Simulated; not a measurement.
Take PbO (space group P4/nmm, No. 129; a = 3.970 Å, c = 4.705 Å) as the base. Axes: x, y, z lie along a, b, c of the conventional cell.

Computed with plane-wave PAW DFT at the PBEsol-D3(BJ) level (unnamed code 420 eV), scalar-relativistic without spin-orbit coupling.

One thing is altered: uniaxial strain ε_xx = +1.20 %, all other strain components held at zero; the atoms relax in the strained cell.

**Question.** Predict the stress tensor and what it implies for the stiffness.

**Answer.** Stress of the strained cell less that of the base (GPa, compression positive):
```
  -0.95    0.00    0.00
   0.00   -0.92    0.00
   0.00    0.00   -0.29
```

Then −Δσ_ii/ε with ε = 0.0120 gives relaxed-ion elastic constants: C11 ≈ 79 GPa, C12 ≈ 76 GPa and C13 ≈ 24 GPa.

Stability against distortions was not tested.
